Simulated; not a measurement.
The parent structure is CdTe in the zinc blende structure (space group F-43m, No. 216; a = 6.619 Å).

Method: PBE (plane waves to 420 eV, PAW, no SOC), earlier PAW set.

One change was made to it. Results:

```
quantity        base       after
--------  ----------  ----------
density   5.50 g/cm³  5.31 g/cm³
band gap     0.58 eV        zero
```

### Question
What was done to the base?
A. Cd → Pd
B. Te → I
C. Te → Co

### Answer
C, Te → Co. For comparison, the density in the other runs: Cd → Pd gives 7.03 g/cm³; Te → I gives 4.04 g/cm³.

The magnetic state is the one reached from the starting moments; the real material's order can differ, and small cells can't hold many antiferromagnetic ones. Spin-orbit coupling, missing from the scalar runs, can matter with Te. No phonon test of stability was made. As relaxed here, CdCo, PdTe and CdI are hypothetical phases, not in the database extracts checked. Spin-polarised in the final run: CdCo; the other runs are not. An odd electron count without spin: CdI. PdTe has a high density of states at the Fermi level and may be magnetic at this level.

The program is a first-principles code.
